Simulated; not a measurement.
Take AlAs in the zinc blende structure (space group F-43m, No. 216; a = 5.6747 Å) as the base.

Now apply this change: P takes the place of As on all its sites, then cell and atoms are relaxed.

Levels (PAW): PBEsol (420 eV, no SOC); r2SCAN (500 eV, scalar-relativistic without spin-orbit coupling); HSE06 (420 eV, no spin-orbit coupling).

At the geometry relaxed with PBEsol, these levels gave the following band gaps, in shuffled order: (a) 1.45 eV, (b) 2.28 eV, (c) 1.92 eV.

Problem. Match each gap to its level.

Solution. (a) PBEsol; (b) HSE06; (c) r2SCAN.

Single points use the geometry relaxed with PBEsol. HSE06 was sampled on its mesh, a few special points and the semilocal edge points, so its gap is an upper bound. Stability against distortions was not tested.
